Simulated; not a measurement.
# Relaxation of cell and atoms of Ag₃O₄ (P2_1/c, 14 atoms in the cell) at several settings

```xyz
14
Lattice="3.5787 0.0000 0.0000 0.0000 9.2079 0.0000 -1.5777 0.0000 5.4535" Properties=species:S:1:pos:R:3 pbc="T T T"
O      3.1707     1.7320     0.9576
O     -0.3808     6.3360     1.7691
O     -1.1697     7.4759     4.4958
O      2.3818     2.8719     3.6844
Ag     1.0573     3.2964     5.1912
Ag     0.1548     7.9004     2.9891
Ag     0.9437     5.9115     0.2623
Ag     1.8462     1.3075     2.4644
O      1.4755     4.1445     1.2347
O      1.3144     8.7484     1.4921
O      0.5256     5.0634     4.2188
O      0.6866     0.4595     3.9614
Ag     0.0000     0.0000     0.0000
Ag    -0.7888     4.6040     2.7267
```

Base: PBEsol, default PAW files made with PBE run with an electronic-structure code. Its settings: basis.ecutwfc = 420 eV; kpoints.mp_grid.grid = 8 3 5; hamiltonian.xc = pbesol; hamiltonian.pseudopotentials = {kind: paw} (the program's default PAW files); scf.occupations.method = gaussian; scf.occupations.width = 0.2 eV. Starting volume 12.84 Å³ per atom.

Each line gives the change from the base single point and the result:

- hamiltonian.dispersion: default → d3bj; relax: default → cell and atoms [DFT, PBEsol-D3BJ, plane waves, default PAW files made with PBE]: pressure -0.01 GPa; largest force (vector length) 0.002 eV/Å; final cell a = 3.521 Å, b = 9.143 Å, c = 5.599 Å, α = γ = 90.00°, β = 105.07°; final volume per atom 12.43 Å³; relaxation steps 8.
- relax: default → cell and atoms: pressure 0.01 GPa; largest force (vector length) 0.001 eV/Å; final cell a = 3.6290 Å, b = 9.1647 Å, c = 5.6252 Å, α = 90.00°, β = 104.89°, γ = 90.00°; final volume per atom 12.91 Å³; relaxation steps 9; free energy against the base single point -3.7 meV/atom.
- relax: default → cell and atoms; relax.cell.p_target: default → -2 GPa: pressure -2.00 GPa; final cell a = 3.753 Å, b = 9.154 Å, c = 5.638 Å, α = γ = 90.00°, β = 104.70°; final volume per atom 13.38 Å³; relaxation steps 13; free energy against the base single point -0.7 meV/atom.

The starting cell comes from a database of published, mostly measured structures (it also holds non-ambient and calculated ones), without a prior relaxation at this level. The program's pressure includes its estimate of the finite-basis (Pulay) stress. All runs are without spin polarisation, so a magnetic state, which Ag(II) (4d⁹) could carry, was not tried. The run gives no clean gap (levels at the Fermi energy touch, overlap or are partly filled at this smearing), which alone does not show that the compound is a metal.

Keys are those of the program.
